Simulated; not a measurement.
Functionals compared on O on the 1x1 (110) surface of zinc-blende GaAs (cut with top plane As + Ga), one in a 2x1 cell, started at the site 'top As', in the program (plane waves, PAW). The structure was relaxed with PBE; the other rows are single points on it, each with its references at the same level. Cutoff 420 eV (500 eV for r2SCAN). The points keep PBE's geometry, so the relaxation of a polaron and the settling of charge on one site are left out.

Set-up: 21 atoms, 8.6 Å thick at the start under the adsorbate (thin: gaps and levels are the slab's own); mesh 3x4x1; 0.01 eV smearing; dipole correction on; 8 atoms held, the rest relaxed; symmetry of the start imposed; spin-polarised, no spin-orbit, no U, no dispersion correction. The starting moment vanished. At the end it is bonded to As. In PBE it is, or lies within 0.03 eV of, the lowest of the starts that converged. These notes are the PBE run's. r2SCAN: The program's check for a lower electronic state was not made. Adsorption energies are against ½ O2(g). A negative adsorption energy means that the adsorbate is more stable on the surface than in its reference.

```
functional  adsorption energy (eV)  magnetic moment of the cell (μB)          rough cost of the single point
----------  ----------------------  --------------------------------  --------------------------------------
PBE                          -0.55                              0.00                                       –
RPBE                         -0.44                              0.00             very roughly 6 core-minutes
r2SCAN                       -0.44                              0.00  about 18 core-minutes (a rough figure)
```

The program is an electronic-structure code.
